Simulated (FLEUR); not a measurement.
Input and output of a self-consistent single point for SiRu (P2_13, 8 atoms in the cell) (FLEUR).

Method of the run: PBE, all-electron FLAPW (FLEUR), scalar-relativistic valence.

The change in words: lattice scaled by 0.98. Reference geometry:
```xyz
8
Lattice="4.7985 0.0000 0.0000 0.0000 4.7985 0.0000 0.0000 0.0000 4.7985" Properties=species:S:1:pos:R:3 pbc="T T T"
Si     0.7794     1.6199     3.1786
Si     1.6199     3.1786     0.7794
Si     3.1786     0.7794     1.6199
Si     4.0192     4.0192     4.0192
Ru     4.1776     3.0202     1.7783
Ru     3.0202     1.7783     4.1776
Ru     1.7783     4.1776     3.0202
Ru     0.6210     0.6210     0.6210
```

Reference input (self-consistent single point, DFT, PBE, all-electron FLAPW (FLEUR), scalar-relativistic valence): Kmax = 3.9 1/bohr; GmaxXC = 11.7 1/bohr; xcFunctional = pbe; jspins = 1; l_soc = F; mode = hist; fermiSmearingEnergy = 0.00073499 Htr; mesh (inpgen div1-3) = 6 6 6; inpgen gamma flag = true; Gmax = 11.7 1/bohr; numbands = 0; maxIterBroyd = 40. This run's input differs from it in these lines:

```diff
@@ -3,5 +3,5 @@
 &input film=f /
-9.0679150597 0.0000000000 0.0000000000
-0.0000000000 9.0679150597 0.0000000000
-0.0000000000 0.0000000000 9.0679150597
+8.8865561538 0.0000000000 0.0000000000
+0.0000000000 8.8865561538 0.0000000000
+0.0000000000 0.0000000000 8.8865561538
 1.0
@@ -49,5 +49,5 @@
          <bravaisMatrix>
-            <row-1>    9.0679150597000007     0.0000000000000000     0.0000000000000000</row-1>
-            <row-2>    0.0000000000000000     9.0679150597000007     0.0000000000000000</row-2>
-            <row-3>    0.0000000000000000     0.0000000000000000     9.0679150597000007</row-3>
+            <row-1>    8.8865561538000009     0.0000000000000000     0.0000000000000000</row-1>
+            <row-2>    0.0000000000000000     8.8865561538000009     0.0000000000000000</row-2>
+            <row-3>    0.0000000000000000     0.0000000000000000     8.8865561538000009</row-3>
          </bravaisMatrix>
```

Log, with long lists cut:

```
 Iteration:     1   Distance:      18.11557194 me/bohr^3
 Iteration:     2   Distance:      15.54437422 me/bohr^3
 Iteration:     3   Distance:       7.49301902 me/bohr^3
 Iteration:     4   Distance:       4.80520546 me/bohr^3
 Iteration:     5   Distance:       2.04043221 me/bohr^3
   [... 7 lines left out ...]
 Iteration:    13   Distance:       0.00013168 me/bohr^3
 Iteration:    14   Distance:       0.00015321 me/bohr^3
 Iteration:    15   Distance:       0.00001282 me/bohr^3
 Iteration:    16   Distance:       0.00000336 me/bohr^3
 Reset of history
 Run finished successfully
 Stop message:
   Structural relaxation: new displacements generated

[file out, last iteration]
             iter=     17
[...]
          total density-effective poten   -3.1431154860E+04
          total charge density-energy d   -6.1942329832E+02
 Updated energy parameters for spin:           1
[...]
 fermi energy and band-weighting factors:

[...]
FERMIE:
          first approx. to ef    (T=0)  :   0.485704 htr   (energy of the highest occ. eigenvalue)
          number of occ. states  (T=0)  :        864
          first approx. to seigv (T=0)  : -10.106513 htr
          sum of weights of occ. states :  36.000000
          sum of semicore charge        :   0.000000 e
FERHIS:  Fermi-Energy by histogram:
          bandgap                     :   0.009976 htr
   [... lines left out ...]
          charge neutrality (T=0)     :   0.000000    (zero if the highest occ. eigenvalue is "entirely" occupied)
     EF_NEWTON:  Adjust Fermi-Energy by Newton-Method.
 Direct bandgap for spin            1 :    1.2206122019912891E-002  Htr
 ---->    free energy=                    -19287.7635141017 htr
   [... lines left out ...]
      extrapolation for T->0
 ---->    total electron energy=          -19287.7635127454 htr
 ***** TOTAL FORCES ON ATOMS *****
 TOTAL FORCE FOR ATOM TYPE=  1  X=  1.443   Y=  3.000   Z= -3.000
                       FX_TOT=-0.000884 FY_TOT= 0.000884 FZ_TOT=-0.000884
 TOTAL FORCE FOR ATOM TYPE=  2  X= -1.150   Y= -3.293   Z=  3.293
                       FX_TOT=-0.001797 FY_TOT= 0.001797 FZ_TOT=-0.001797
```

The run converged in 16 iterations. FLEUR gives forces in its relaxation mode, with a further iteration, so its stop message speaks of a relaxation. Against the reference run the free energy goes down by 8.1 meV/atom and the gap on the mesh goes from 0.253 to 0.271 eV.

The starting cell comes from a database of computed structures (which also holds hypothetical and non-ambient phases and stackings), without a prior relaxation at this level. Its lattice was rescaled by a random factor within 2.5 % of one. For this run, on top of that: lattice scaled by 0.98. Spin polarisation is off. Values depend on the basis (sphere radii, cutoffs, local orbitals), which need not be converged.

Cost on one core of a shared machine: roughly 7 min.
